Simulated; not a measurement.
Base system: KBr in the rock salt structure (space group Fm-3m, No. 225).

```yaml
crystal:
  lattice:
    - [0.00000, 3.27453, 3.27453]
    - [3.27453, 0.00000, 3.27453]
    - [3.27453, 3.27453, 0.00000]
  atoms:
    - { symbol: K, position: [0.00000, 0.00000, 0.00000] }
    - { symbol: Br, position: [0.50000, 0.50000, 0.50000] }
```

Cartesian axes are those of the cell as printed.

All numbers come from PBEsol (PAW, spin-orbit coupling left out).

Base values:

| Item | Result |
|---|---|
| Valence-band top at Γ | 0.00, 0.00, 0.00 eV |
| Valley order | Γ 4.34 eV; X along ⟨100⟩ 5.72 eV |

Modification: the cell is stretched by 2.50 % along z with no lateral relaxation, atoms relaxed at fixed cell.

**Question.** How does this affect the valence-band top at Γ, stress, valley order and energy relative to the base?

**Answer.** The valence-band top at Γ (three highest levels, from the VBM) becomes 0.00, 0.00, -0.01 eV (base: 0.00, 0.00, 0.00 eV); the stress (xx, yy, zz, yz, xz, xy; compression positive) amounts to (-0.11, -0.11, -0.76, 0.00, 0.00, 0.00) GPa; the valley order (the lowest conduction-band minima on the path, energy above the VBM, named in the base's zone) changes from Γ 4.34 eV; X along ⟨100⟩ 5.72 eV to Γ 4.27 eV; X along [100] 5.74 eV; X along [001] 5.77 eV; the energy grows by 2.2 meV/atom.

The levels and masses belong to the bands next to the band gap. The cells carry an imposed strain or load. No phonon test of stability was made.
